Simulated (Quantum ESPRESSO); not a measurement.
Output of a Quantum ESPRESSO run (abridged):

```
     G-vector sticks info
     --------------------
     sticks:   dense  smooth     PW     G-vecs:    dense   smooth      PW
     Sum        2197    1747    513               156543   111909   17603

     bravais-lattice index     =            8
     lattice parameter (alat)  =      20.0280  a.u.
     unit-cell volume          =    3274.6616 (a.u.)^3
     number of atoms/cell      =           28
     number of atomic types    =            3
     number of electrons       =       224.00
     number of Kohn-Sham states=          120
     kinetic-energy cutoff     =      40.0000  Ry
     charge density cutoff     =     200.0000  Ry
     scf convergence threshold =      1.0E-10
     mixing beta               =       0.7000
     number of iterations used =            8  plain     mixing
     Exchange-correlation= SLA  PW   PSX  PSC
                           (   1   4  10   8   0   0   0)

     crystal axes: (cart. coord. in units of alat)
               a(1) = (   1.000000   0.000000   0.000000 )
               a(2) = (   0.000000   0.344209   0.000000 )
               a(3) = (   0.000000   0.000000   1.184218 )

     reciprocal axes: (cart. coord. in units 2 pi/alat)
               b(1) = (  1.000000  0.000000  0.000000 )
               b(2) = (  0.000000  2.905212  0.000000 )
               b(3) = (  0.000000  0.000000  0.844439 )

     ./sr_pbesol_v1.uspp.F.UPF
     Pseudo is Ultrasoft + core correction, Zval = 10.0
     Using radial grid of  883 points,  6 beta functions with:
     Q(r) pseudized with  6 coefficients,  rinner =    1.400   1.400   1.400
                                                       1.400   1.400

     ./la_pbesol_v1.uspp.F.UPF
     Pseudo is Ultrasoft + core correction, Zval = 11.0
     Using radial grid of  995 points,  8 beta functions with:
     Q(r) pseudized with  8 coefficients,  rinner =    1.700   1.700   1.700
   [... lines left out ...]
                       cart. coord. in units 2pi/alat
        k(    1) = (   0.0000000   0.0000000   0.0000000), wk =   0.1250000
        k(    2) = (   0.0000000   0.0000000  -0.4222195), wk =   0.1250000
        k(    3) = (   0.0000000   0.7263031   0.0000000), wk =   0.2500000
        k(    4) = (   0.0000000   0.7263031  -0.4222195), wk =   0.2500000
        k(    5) = (   0.0000000  -1.4526062   0.0000000), wk =   0.1250000
        k(    6) = (   0.0000000  -1.4526062  -0.4222195), wk =   0.1250000
        k(    7) = (  -0.5000000   0.0000000   0.0000000), wk =   0.1250000
        k(    8) = (  -0.5000000   0.0000000  -0.4222195), wk =   0.1250000
        k(    9) = (  -0.5000000   0.7263031   0.0000000), wk =   0.2500000
        k(   10) = (  -0.5000000   0.7263031  -0.4222195), wk =   0.2500000
        k(   11) = (  -0.5000000  -1.4526062   0.0000000), wk =   0.1250000
        k(   12) = (  -0.5000000  -1.4526062  -0.4222195), wk =   0.1250000

     Dense  grid:   156543 G-vectors     FFT dimensions: (  96,  32, 108)

     Smooth grid:   111909 G-vectors     FFT dimensions: (  90,  30,  96)

     Initial potential from superposition of free atoms

     starting charge     223.6418, renormalised to     224.0000

     negative rho (up, down):  8.535E-01 0.000E+00
     Self-consistent Calculation

     iteration #  1     ecut=    40.00 Ry     beta= 0.70
     Davidson diagonalization with overlap
     ethr =  1.00E-02,  avg # of iterations =  2.0

     negative rho (up, down):  8.429E-01 0.000E+00

     total energy              =   -1612.39702337 Ry
     estimated scf accuracy    <       9.84431440 Ry

     iteration #  2     ecut=    40.00 Ry     beta= 0.70
     Davidson diagonalization with overlap
     ethr =  4.39E-03,  avg # of iterations =  5.8

     negative rho (up, down):  4.957E-01 0.000E+00

     total energy              =   -1608.43531046 Ry
     estimated scf accuracy    <      48.84231213 Ry

     iteration #  3     ecut=    40.00 Ry     beta= 0.70
     Davidson diagonalization with overlap
     ethr =  4.39E-03,  avg # of iterations =  5.0

     negative rho (up, down):  5.632E-01 0.000E+00

     total energy              =   -1617.60078188 Ry
     estimated scf accuracy    <       0.76447830 Ry

   [... 14 blocks of this kind left out ...]

     iteration # 18     ecut=    40.00 Ry     beta= 0.70
     Davidson diagonalization with overlap
     ethr =  5.11E-13,  avg # of iterations =  5.7

     negative rho (up, down):  6.917E-01 0.000E+00

     total energy              =   -1617.66149557 Ry
     estimated scf accuracy    <          7.1E-10 Ry

     iteration # 19     ecut=    40.00 Ry     beta= 0.70
     Davidson diagonalization with overlap
     ethr =  3.16E-13,  avg # of iterations =  2.8

     negative rho (up, down):  6.917E-01 0.000E+00
     End of self-consistent calculation

          k = 0.0000 0.0000 0.0000 ( 13935 PWs)   bands (ev):

   -24.2638 -24.2632 -24.2627 -24.2627 -21.1387 -21.1338 -21.0496 -21.0427
   -20.9210 -20.9131 -20.8379 -20.8300  -8.3155  -8.1339  -8.1289  -8.0505
    -7.9213  -7.8924  -7.7167  -7.6427  -7.4338  -7.4204  -7.4009  -7.3809
    -7.2018  -6.8680  -6.7964  -6.5975  -6.1787  -6.0421  -6.0366  -6.0348
    -6.0347  -6.0297  -6.0241  -5.9988  -5.9896  -5.8902  -5.8277  -5.8001
    -4.7329  -4.7271  -4.5145  -4.5110  -4.4905  -4.3717  -4.3636  -4.3570
    -4.3378  -4.3301  -4.2289  -4.1910  -4.1907  -4.1178  -4.1089  -3.9764
    -3.5203  -3.4901  -3.3960  -3.2510  -3.0870  -2.9805  -2.9649  -2.8923
     5.9714   6.1358   6.1927   6.2857   6.4899   6.5130   6.5594   6.5895
     6.7074   6.7358   6.7903   6.7941   6.8742   6.9146   6.9345   6.9514
     6.9904   7.0674   7.0811   7.1374   7.1636   7.1711   7.1904   7.2333
     7.3857   7.5619   7.6050   7.6319   7.7201   7.7595   7.8752   7.8761
     7.9145   7.9428   7.9664   8.0464   8.0882   8.1074   8.1990   8.2258
     8.2632   8.2733   8.2760   8.3458   8.3565   8.3878   8.5459   8.5603
    12.0650  12.4648  12.5267  12.5290  12.8909  13.0488  13.0566  13.2137

          k = 0.0000 0.0000-0.4222 ( 13956 PWs)   bands (ev):

   -24.2635 -24.2635 -24.2627 -24.2627 -21.1360 -21.1360 -21.0470 -21.0470
   -20.9161 -20.9161 -20.8344 -20.8344  -8.2095  -8.2095  -8.0975  -8.0975
    -7.9573  -7.9573  -7.7037  -7.7037  -7.4637  -7.4637  -7.1500  -7.1500
    -7.0795  -7.0795  -6.8542  -6.8542  -6.1081  -6.1081  -6.0397  -6.0397
    -6.0344  -6.0344  -6.0148  -6.0148  -5.9023  -5.9023  -5.7592  -5.7592
    -4.7105  -4.7105  -4.4995  -4.4995  -4.4689  -4.4689  -4.3809  -4.3809
    -4.3204  -4.3204  -4.2726  -4.2726  -4.2115  -4.2115  -3.9328  -3.9328
    -3.5308  -3.5308  -3.2863  -3.2863  -3.0009  -3.0009  -2.9720  -2.9720
     6.1451   6.1451   6.3429   6.3429   6.3938   6.3938   6.4542   6.4542
     6.7050   6.7050   6.7600   6.7600   6.8728   6.8728   6.9220   6.9220
     6.9671   6.9671   7.0911   7.0911   7.1249   7.1249   7.2905   7.2905
   [... lines left out ...]
     highest occupied, lowest unoccupied level (ev):     8.6909   12.0650
!    total energy              =   -1617.66149557 Ry
   [... lines left out ...]

     negative rho (up, down):  6.917E-01 0.000E+00

     Forces acting on atoms (cartesian axes, Ry/au):

     atom    1 type  1   force =    -0.00031840   -0.00000000    0.00117812
     atom    2 type  1   force =     0.00031840    0.00000000   -0.00117812
     atom    3 type  1   force =     0.00031840    0.00000000    0.00117812
     atom    4 type  1   force =    -0.00031840   -0.00000000   -0.00117812
     atom    5 type  2   force =    -0.00209393    0.00000000   -0.00232790
     atom    6 type  2   force =     0.00209393   -0.00000000    0.00232790
   [... 17 lines left out ...]
     atom   24 type  3   force =    -0.00353136   -0.00000000    0.00418814
     atom   25 type  3   force =     0.00110799    0.00000000    0.00329716
     atom   26 type  3   force =    -0.00110799    0.00000000   -0.00329716
     atom   27 type  3   force =    -0.00110799    0.00000000    0.00329716
     atom   28 type  3   force =     0.00110799    0.00000000   -0.00329716

     Total force =     0.019594     Total SCF correction =     0.000013

     negative rho (up, down):  6.917E-01 0.000E+00
          total   stress  (Ry/bohr**3)                   (kbar)     P=      -42.36
  -0.00028269   0.00000000   0.00000000          -41.59        0.00        0.00
   0.00000000  -0.00029503   0.00000000            0.00      -43.40        0.00
   0.00000000   0.00000000  -0.00028618            0.00        0.00      -42.10

   JOB DONE.
```

Task: Reconstruct the input of this run.

Result: Other spellings and defaults could give the same log, and not every line can be read from it. The input that was run (DFT, PBEsol, plane waves, GBRV 1.5 ultrasoft (PBESOL) pseudopotentials):

```fortran
&control
    calculation = 'scf'
    outdir = './tmp'
    pseudo_dir = './'
    tprnfor = .true.
    tstress = .true.
/
&system
    ibrav = 8
    celldm(1) = 20.027997770
    celldm(2) = 0.34420891534
    celldm(3) = 1.18421812431
    nat = 28
    ntyp = 3
    ecutwfc = 40
    ecutrho = 200
    occupations = 'fixed'
    nbnd = 120
/
&electrons
    conv_thr = 1.0d-10
/
ATOMIC_SPECIES
Sr    87.6200  sr_pbesol_v1.uspp.F.UPF
La   138.9055  la_pbesol_v1.uspp.F.UPF
O     15.9990  o_pbesol_v1.2.uspp.F.UPF
ATOMIC_POSITIONS crystal
Sr    0.747020000    0.750000000    0.146470000
Sr    0.252980000    0.250000000    0.853530000
Sr    0.752980000    0.250000000    0.646470000
Sr    0.247020000    0.750000000    0.353530000
La    0.580140000    0.750000000    0.386340000
La    0.419860000    0.250000000    0.613660000
La    0.919860000    0.250000000    0.886340000
La    0.080140000    0.750000000    0.113660000
La    0.578010000    0.750000000    0.885880000
La    0.421990000    0.250000000    0.114120000
La    0.921990000    0.250000000    0.385880000
La    0.078010000    0.750000000    0.614120000
O     0.516770000    0.250000000    0.783570000
O     0.483230000    0.750000000    0.216430000
O     0.983230000    0.750000000    0.283570000
O     0.016770000    0.250000000    0.716430000
O     0.575240000    0.750000000    0.578870000
O     0.424760000    0.250000000    0.421130000
O     0.924760000    0.250000000    0.078870000
O     0.075240000    0.750000000    0.921130000
O     0.631830000    0.250000000    0.023250000
O     0.368170000    0.750000000    0.976750000
O     0.868170000    0.750000000    0.523250000
O     0.131830000    0.250000000    0.476750000
O     0.710970000    0.250000000    0.309940000
O     0.289030000    0.750000000    0.690060000
O     0.789030000    0.750000000    0.809940000
O     0.210970000    0.250000000    0.190060000
K_POINTS automatic
2 4 2  0 0 0
```

The starting cell comes from a database of computed structures (which also holds hypothetical and non-ambient phases and stackings), without a prior relaxation at this level. With a pressure of about -4 GPa the cell is away from its equilibrium volume at this level.
